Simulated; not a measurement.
This concerns the energy of one form of HfO2 over another. The value is E(A) − E(B), in meV per atom.

A: HfO2 (fluorite, Fm-3m), 3 atoms in the cell, k-point mesh 12×12×12 on the run's own vectors.
```cif
data_HfO2
_chemical_formula_sum 'Hf1 O2'
_space_group_name_H-M_alt 'P 1'
_space_group_IT_number 1
_cell_length_a 3.60450
_cell_length_b 3.60450
_cell_length_c 3.60450
_cell_angle_alpha 60.000
_cell_angle_beta 60.000
_cell_angle_gamma 60.000
loop_
_space_group_symop_operation_xyz
  'x, y, z'
loop_
_atom_site_label
_atom_site_type_symbol
_atom_site_fract_x
_atom_site_fract_y
_atom_site_fract_z
_atom_site_occupancy
Hf1 Hf 0.00000 0.00000 0.00000 1
O1 O 0.75000 0.75000 0.75000 1
O2 O 0.25000 0.25000 0.25000 1
```

B: HfO2 (P2₁/c), 12 atoms in the cell, k-point mesh 8×8×8 on the run's own vectors.
```yaml
crystal:
  lattice:
    - [5.16079, 0.00000, -0.00470]
    - [0.00000, 5.21227, 0.00000]
    - [-0.89243, 0.00000, 5.27670]
  atoms:
    - { symbol: Hf, position: [0.27575, 0.45714, 0.70842] }
    - { symbol: Hf, position: [0.72425, 0.54286, 0.29158] }
    - { symbol: Hf, position: [0.72425, 0.95714, 0.79158] }
    - { symbol: Hf, position: [0.27575, 0.04286, 0.20842] }
    - { symbol: O, position: [0.44914, 0.74279, 0.97673] }
    - { symbol: O, position: [0.55086, 0.25721, 0.02327] }
    - { symbol: O, position: [0.55086, 0.24279, 0.52327] }
    - { symbol: O, position: [0.44914, 0.75721, 0.47673] }
    - { symbol: O, position: [0.06716, 0.32870, 0.34841] }
    - { symbol: O, position: [0.93284, 0.67130, 0.65159] }
    - { symbol: O, position: [0.93284, 0.82870, 0.15159] }
    - { symbol: O, position: [0.06716, 0.17130, 0.84841] }
```

Plane-wave PAW calculations with the program, its default PAW set, cutoff 420 eV, 500 eV for r2SCAN. The structures are at rest with PBE; other levels are single points on them. HSE06 runs on coarser k-point meshes, mended by the PBE difference between the two meshes. Neutral cells; Fermi-Dirac smearing of at most 0.05 eV in the solids, energies taken to zero width. The lattices are those relaxed with PBE, so at other levels the solids can be strained, which adds to the spread. A dispersion term (D3(BJ), or D4 for r2SCAN) was computed beside these levels and is taken off wherever the name lacks it. Nuclei at rest; no vibrational terms. The structures are the rest points that the relaxations reached, not proven lowest. The runs are scalar-relativistic, without spin-orbit coupling. No phonons were computed, so the higher form may be unstable once its symmetry is let go.

Question: Estimate the value that r2SCAN returns for this input.

Answer: 81 meV/atom for A less B, so HfO2 (P2₁/c) (B) lies lower.

Question: What does HSE06 give, and how far is it from r2SCAN?

Answer: 
```csv
Method,value (meV/atom),less r2SCAN
HSE06,76,-5
```

These two levels differ by 5 meV/atom, HSE06 (76) against r2SCAN (81). Other functionals can lie outside this range.
